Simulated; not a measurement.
A computed series for AlN: response to strain

The reference is AlN in the rock salt structure (space group Fm-3m, No. 225; a model cell, its experimental status unchecked).

```
CELL_PARAMETERS angstrom
      0.00000     2.03528     2.03528
      2.03528     0.00000     2.03528
      2.03528     2.03528     0.00000
ATOMIC_POSITIONS crystal
  Al 0.00000 0.00000 0.00000
  N  0.50000 0.50000 0.50000
```

Cartesian axes are those of the cell as printed.

Strains are applied to the cell and any free atomic positions relax; under biaxial strain the out-of-plane vector relaxes too.

Computed with PBE (plane waves to 420 eV, PAW, no spin-orbit coupling).

Notes on the quantities. energy relative to the base: free energy F; pressure: mean of the normal stresses, compression positive.

```csv
change,electron mass,energy relative to the base,space group,pressure,smallest direct gap
base,"0.58 mₑ along k, 0.33 mₑ across (at X)",0 meV/atom,Fm-3m (No. 225),0.00 GPa,5.38 eV
"biaxial strain +3.56 %, plane normal [001], relaxed out of plane","0.50 mₑ along k, 0.34 mₑ across (at X)",+26 meV/atom,I4/mmm (No. 139),-8.64 GPa,4.58 eV
"biaxial strain −1.18 %, plane normal [111], relaxed out of plane",–,+5.3 meV/atom,R-3m (No. 166),5.80 GPa,5.62 eV
isotropic strain −4.25 %,"1.0 mₑ along k, 0.24 mₑ across (at X)",+123 meV/atom,Fm-3m (No. 225),42.44 GPa,7.34 eV
uniaxial strain ε_zz = +0.68 %,"0.57 mₑ along k, 0.33 mₑ across (at X)",+0.5 meV/atom,I4/mmm (No. 139),-1.66 GPa,5.25 eV
```

Effective masses come from finite differences of ±0.01 Å⁻¹. Along k means along the line from Γ to the band edge. Whether these cells are dynamically stable was not tested. The base started in P3_121 and relaxed to Fm-3m at this level. This is not the structure that AlN has at room temperature and ambient pressure.

The program is a code for electronic structure.
